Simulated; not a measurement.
Functionals compared on the (111) surface of diamond in its 1x1 cell, relaxed from an ideal cut (the real face may reconstruct), outermost plane spacing 0.52 Å in the ideal cut, in the program (plane waves, PAW). The structure was relaxed with PBE; the other rows are single points on it, each with its references at the same level. Cutoff 420 eV (500 eV for r2SCAN).

Slab: 12 atoms, 10.8 Å thick at the start; k 11x11x1, smearing 0.025 eV, dipole-corrected; all atoms relaxed; start symmetry kept, larger cells not searched; no spin (no spin-polarised run to compare, though such a face may carry moments), no spin-orbit, no U. The slab shows no gap on its mesh. These notes are the PBE run's.

| functional | surface energy (J/m²) | work function of the top face (eV) | ionisation potential (eV) | rough cost of the single point |
|---|---|---|---|---|
| PBE | 5.67 | 4.74 | 6.81 | – |
| LDA | 6.27 | 5.03 | 7.10 | very roughly 12 core-seconds |
| PBEsol | 6.00 | 4.80 | 6.82 | roughly 11 core-seconds |
| RPBE | 5.40 | 4.62 | 6.68 | about 13 core-seconds (a rough figure) |
| r2SCAN | 6.14 | 4.89 | 7.02 | about 21 core-seconds (a rough figure) |

The program is a quantum-chemistry and plane-wave code.
